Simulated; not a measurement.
This concerns the energy of one form of BN over another. The value is E(A) − E(B), in meV per atom.

A: BN (rock salt, Fm-3m), 2 atoms in the cell; this is a structure built by hand that this text hasn't matched to a measured one, k-point mesh 16×16×16 on the run's own vectors.
```yaml
crystal:
  lattice:
    - [0.00000, 1.75168, 1.75168]
    - [1.75168, 0.00000, 1.75168]
    - [1.75168, 1.75168, 0.00000]
  atoms:
    - { symbol: B, position: [0.00000, 0.00000, 0.00000] }
    - { symbol: N, position: [0.50000, 0.50000, 0.50000] }
```

B: BN (zinc blende, F-43m), 2 atoms in the cell, k-point mesh 16×16×16 on the run's own vectors.
```yaml
crystal:
  lattice:
    - [0.00000, 1.81227, 1.81227]
    - [1.81227, 0.00000, 1.81227]
    - [1.81227, 1.81227, 0.00000]
  atoms:
    - { symbol: B, position: [0.00000, 0.00000, 0.00000] }
    - { symbol: N, position: [0.25000, 0.25000, 0.25000] }
```

All numbers come from an electronic-structure code, plane waves with PAW, the program's default PAW set, cutoff 420 eV, 500 eV for r2SCAN. The structures are at rest with PBE; other levels are single points on them. HSE06 runs on coarser k-point meshes, mended by the PBE difference between the two meshes. Neutral cells; Fermi-Dirac smearing of at most 0.05 eV in the solids, energies taken to zero width. The lattices are those relaxed with PBE, so at other levels the solids can be strained, which adds to the spread. A dispersion term (D3(BJ), or D4 for r2SCAN) was computed beside these levels and is taken off wherever the name lacks it. Static lattices, no vibrational contributions. No phonons were computed, so the higher form may be unstable once its symmetry is let go.

**Question.** Estimate the value that r2SCAN returns for this input.

**Answer.** 1877 meV/atom for A less B, so BN (zinc blende, F-43m) (B) lies lower.

**Question.** Give the value at HSE06 and say how far it lies from that of r2SCAN.

**Answer.** 
| Level | value (meV/atom) | less r2SCAN |
|---|---|---|
| HSE06 | 1872 | -5 |

These two levels part by 5 meV/atom, HSE06 (1872) against r2SCAN (1877). PBE isn't compared here, so this is not the spread over all functionals.
